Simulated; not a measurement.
Consider Lu in the hcp (Mg type) structure (space group P6_3/mmc, No. 194; a = 3.506 Å, c = 5.482 Å; relaxed with 0.1 eV smearing). Axes: x lies along a and z along c of the hexagonal cell.

Calculations: PBE, no spin-orbit coupling.

Base values:

The shortest interatomic distance is 3.407 Å. The pressure is 0.0 GPa.

Now apply this change: uniaxial strain ε_xx = −2.00 %, all other strain components held at zero, atoms relaxed at fixed cell.

Task: How does this affect the shortest interatomic distance and pressure?

Result: The shortest interatomic distance falls by 0.012 Å to 3.395 Å; the pressure (mean of the normal stresses, compression positive) goes from zero to 1.0 GPa.

Stability against distortions was not tested.
